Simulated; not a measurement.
Input:

```
CELL_PARAMETERS angstrom
      4.25732     0.00000     0.00000
      0.00000     4.25732     0.00000
      2.12866    -2.12866     3.08454
ATOMIC_POSITIONS crystal
  Cd 0.00000 0.00000 0.00000
  Se 0.75000 0.75000 0.50000
```

No spin polarisation.

Computed with PBEsol (PAW, without spin-orbit coupling). k-mesh 9×9×9 (Γ-centred); smearing 0.05 eV (Fermi–Dirac).

Question: Predict the band gap.

Answer: 0.46 eV.

Question: What electron mass does the calculation give?

Answer: 0.053 mₑ out of plane, 0.048 mₑ in plane (at Γ).

Question: Predict the gap character.

Answer: Direct at Γ.

Question: Estimate the pressure (mean of the normal stresses, compression positive).

Answer: 0.30 GPa.

The cells carry an imposed strain or load. Masses are band curvatures over ±0.01 Å⁻¹ around the edge. No phonon test of stability was made. The cell was made from CdSe in the zinc blende structure (space group F-43m, No. 216) by this change: biaxial strain −1.00 %, plane normal [001], relaxed out of plane.
